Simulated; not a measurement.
Response to strain in Mg2Si

Start from Mg2Si (space group Fm-3m, No. 225).

```
Mg2Si
1.0
    0.00000     3.16894     3.16894
    3.16894     0.00000     3.16894
    3.16894     3.16894     0.00000
Si Mg
1 2
Direct
  0.00000   0.00000   0.00000
  0.25000   0.25000   0.25000
  0.75000   0.75000   0.75000
```

Strains are applied to the cell and any free atomic positions relax.

All numbers come from DFT with r2SCAN, PAW potentials and a 500 eV plane-wave cutoff, no spin-orbit coupling.

| isotropic strain (%) | band gap (eV) |
|---|---|
| -0.74 | 0.42 |
| 0 | 0.45 |
| 3.99 | ? |
| 5.93 | 0.50 |

Question: Fit E_g = E₀ + Dε (ε in %) to the rows shown and predict the withheld row.

Answer: Least squares on the printed values gives E₀ = 0.44 eV, D = 10.6 meV per % of strain (largest residual 0.01 eV); this predicts 0.48 eV, and the run gives 0.56 eV, 0.08 higher.

No phonon test of stability was made.
